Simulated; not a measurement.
Consider a (110) superlattice of 10 layers of MgSe and 10 of CdS (both in the zinc blende type), in-plane lattice that of CdS; the cell holds Mg10Se10Cd10S10 (MgSe and CdS held in this type, which need not be the stable form). Offsets are the edge of CdS less that of MgSe.

Values marked by level come from PBE (plane waves to 420 eV, PAW); HSE06 (plane waves to 420 eV, PAW). Geometries and values that name no level are of the first. Spin–orbit coupling is left out; PBE gaps are too small against experiment. Its k-point mesh 6×4×1, Fermi–Dirac width 0.01 eV. HSE06 ran on meshes of its own (5×4×5); its edges and gaps are taken over the mesh and over extra points off it, mostly where PBE has its edges.

**Question.** Predict its period, gap and band alignment.

**Answer.** The period is 42.35 Å, the in-plane lattice vector is 4.190 Å and the strain of bulk MgSe held on this lattice, in plane and along the normal is -1.16 %, then +1.07 %. The PBE gap of the superlattice over the mesh and listed points off it comes out as 1.31 eV, the valence offset, CdS less MgSe (PBE) is +0.26 eV and the valence offset, CdS less MgSe (HSE06 edges on the PBE line-up) comes out as +0.27 eV. The conduction offset, CdS less MgSe (HSE06 edges on the PBE line-up) is -1.19 eV. The alignment (HSE06 edges on the PBE line-up) is type I (straddling).
